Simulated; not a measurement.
Sc on the B site + N vacancy (Sc_B+V_N) in zinc-blende BN (the name describes the start): one set of geometries, relaxed with PBE, evaluated (PAW, plane waves to 420 eV, 500 eV under r2SCAN) with PBE, r2SCAN.

Cell and caveats: 64-site cell; 2×2×2 shifted k-points; start: the B site; N 1.57 Å away; charged states image-corrected; corrections reach 1.6 eV, so highly charged states may be off by several tenths; relaxed from one start, so a lower configuration may exist; flagged in the runs: a doubtful potential alignment, a strain field that reaches the edge of the cell.

```json
[
 {"quantity": "host gap (eV)", "PBE": "4.46", "r2SCAN": "?"},
 {"quantity": "ε(+2/+1) above the VBM (eV)", "PBE": "0.31", "r2SCAN": "?"},
 {"quantity": "ε(+1/0) above the VBM (eV)", "PBE": "2.62", "r2SCAN": "?"},
 {"quantity": "ε(0/−1) above the VBM (eV)", "PBE": "3.62", "r2SCAN": "not settled"},
 {"quantity": "largest moment on one atom at charge +2 (μB)", "PBE": "0.07", "r2SCAN": "?"},
 {"quantity": "neutral formation energy against alpha boron, N2 molecule in a box, hcp Sc (eV)", "PBE": "8.95", "r2SCAN": "?"},
 {"quantity": "largest moment on one atom at charge 0 (μB)", "PBE": "0.15", "r2SCAN": "?"}
]
```

**Question.** Given the lower rungs, what does r2SCAN give?

**Answer.** 
- host gap (eV), r2SCAN: 4.99
- ε(+2/+1) above the VBM (eV), r2SCAN: 0.61
- ε(+1/0) above the VBM (eV), r2SCAN: 2.77
- largest moment on one atom at charge +2 (μB), r2SCAN: 0.08
- neutral formation energy against alpha boron, N2 molecule in a box, hcp Sc (eV), r2SCAN: 9.06
- largest moment on one atom at charge 0 (μB), r2SCAN: 0.15

The program is an electronic-structure code.
